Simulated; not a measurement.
Start of a relaxation of Ni(Si,Ge) alloy cell Ni8GeSi7 (MnP type start), prepared with a machine-learned potential:

```yaml
crystal:
  lattice:
    - [-5.13284, 3.41501, 0.00244]
    - [5.13284, 3.41501, -0.00244]
    - [0.00266, -3.41501, -5.64555]
  atoms:
    - { symbol: Si, position: [0.67613, 0.49583, 0.41811] }
    - { symbol: Si, position: [0.17228, 0.99197, 0.41811] }
    - { symbol: Si, position: [0.81863, 0.00880, 0.57743] }
    - { symbol: Si, position: [0.33290, 0.50217, 0.58507] }
    - { symbol: Ge, position: [0.73808, 0.42146, 0.90954] }
    - { symbol: Si, position: [0.24323, 0.92300, 0.91623] }
    - { symbol: Si, position: [0.75900, 0.07507, 0.08853] }
    - { symbol: Si, position: [0.26345, 0.57952, 0.08853] }
    - { symbol: Ni, position: [0.51991, 0.04108, 0.31099] }
    - { symbol: Ni, position: [0.02699, 0.53847, 0.31547] }
    - { symbol: Ni, position: [0.98802, 0.46800, 0.68508] }
    - { symbol: Ni, position: [0.46708, 0.94707, 0.68508] }
    - { symbol: Ni, position: [0.79775, 0.78794, 0.81031] }
    - { symbol: Ni, position: [0.27238, 0.26256, 0.81031] }
    - { symbol: Ni, position: [0.70991, 0.72920, 0.18911] }
    - { symbol: Ni, position: [0.21424, 0.22786, 0.19211] }
```

All values below come from PBE (plane waves to 420 eV, PAW). No spin–orbit coupling; the runs are not spin-polarised. Its k-point mesh 6×6×6, Fermi–Dirac width 0.05 eV.

Held fixed: nothing of the cell; free forces relaxed under 0.03 eV/Å.

**Question.** What does it relax into, and how much energy is released?

**Answer.** The energy falls by 0.104 eV, and the end has space group Cm, which the start had and the run cannot lower.

```yaml
crystal:
  lattice:
    - [-5.21263, 3.36791, 0.00157]
    - [5.21263, 3.36791, -0.00157]
    - [0.00174, -3.36791, -5.65541]
  atoms:
    - { symbol: Si, position: [0.67658, 0.49562, 0.41783] }
    - { symbol: Si, position: [0.17221, 0.99124, 0.41783] }
    - { symbol: Si, position: [0.82258, 0.00788, 0.58046] }
    - { symbol: Si, position: [0.32942, 0.50395, 0.58338] }
    - { symbol: Ge, position: [0.73966, 0.42255, 0.91220] }
    - { symbol: Si, position: [0.24506, 0.92423, 0.91929] }
    - { symbol: Si, position: [0.75756, 0.07546, 0.08509] }
    - { symbol: Si, position: [0.25962, 0.57753, 0.08509] }
    - { symbol: Ni, position: [0.52537, 0.03581, 0.31118] }
    - { symbol: Ni, position: [0.03091, 0.53347, 0.31439] }
    - { symbol: Ni, position: [0.98113, 0.46991, 0.68532] }
    - { symbol: Ni, position: [0.46541, 0.95419, 0.68532] }
    - { symbol: Ni, position: [0.78848, 0.78556, 0.80929] }
    - { symbol: Ni, position: [0.27373, 0.27080, 0.80929] }
    - { symbol: Ni, position: [0.71523, 0.72828, 0.19351] }
    - { symbol: Ni, position: [0.21704, 0.22351, 0.19055] }
```
